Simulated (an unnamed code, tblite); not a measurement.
# Antifluorite Li₂O, band gap

Reference value: 8 eV (measured, temperature not stated, no zero-point or thermal correction; as tabulated in Das et al. (2018), arXiv:1807.05623).

| level (code) | value (eV) | cell (Å³/atom) | difference (eV) |
|---|---|---|---|
| GFN2-xTB (tblite) | 0.00 | 10.05 | -8.00 |
| LDA (unnamed code) | 4.87 (indirect) | 7.97 | -3.13 |
| BLYP (unnamed code) | 5.38 (indirect) | 7.97 | -2.62 |
| PBE (unnamed code) | 5.05 (indirect) | 7.97 | -2.95 |
| PBE-D4 (unnamed code) | 5.03 | 8.07 | -2.97 |
| r²SCAN (unnamed code) | 5.77 (indirect) | 7.97 | -2.23 |
| B3LYP (VWN-RPA form) (unnamed code) | 7.23 (indirect) | 7.97 | -0.77 |
| HSE06 (unnamed code) | 6.65 (indirect) | 7.97 | -1.35 |
| PBE0 (unnamed code) | 7.39 (indirect) | 7.97 | -0.61 |
| r²SCAN0 (unnamed code) | 7.84 (indirect) | 7.97 | -0.16 |
| Hartree–Fock (unnamed code) | 15.07 (indirect) | 7.97 | +7.07 |
| G0W0@PBEsol (unnamed code) | 7.80 ± 0.0010 (indirect) | 7.97 | -0.20 |

Leaving aside GFN2-xTB, which can be fitted to such values or carry a doubt: Nearest, and too close to rank with a margin of 0.56 eV (twice that across the reference) picked here for doubts on the reference and the settings, and for temperature and zero-point motion: r²SCAN0 (-0.16 eV), G0W0@PBEsol (-0.20 eV), PBE0 (-0.61 eV). Farthest off: Hartree–Fock (+7.07 eV). Within 1 eV: B3LYP (VWN-RPA form), PBE0, r²SCAN0, G0W0@PBEsol. The least costly first-principles kind among them: hybrids or Hartree–Fock (B3LYP (VWN-RPA form), PBE0, r²SCAN0).

Density-functional values are differences of (generalised) Kohn–Sham levels of a static lattice; semilocal ones lie below quasiparticle gaps as a rule. Measured values hold zero-point and thermal shifts unless a correction is named. A gap of zero means that the bands touch or overlap; how far they overlap is not shown.  A ± on a computed value is a rough bar: the spread of its extrapolation, a floor set from checks against published values, or a statistical error. GFN2-xTB, PBE-D4: the gap is read on the k mesh or supercell of the run alone and can be too large. GFN2-xTB: the method was fitted mainly to molecules. GFN2-xTB: this level closes the gap of the solid. Values are at the measured cell; GFN2-xTB at the level's own relaxed cell; PBE-D4 at the level's own equilibrium cell. Cutoffs and k meshes differ between the levels. The unnamed code's density-functional and Hartree–Fock values are scalar-relativistic unless marked +SOC, with PAW data made under PBE.

Differences are worked out from the printed values.

The unnamed code is a quantum-chemistry and plane-wave program.
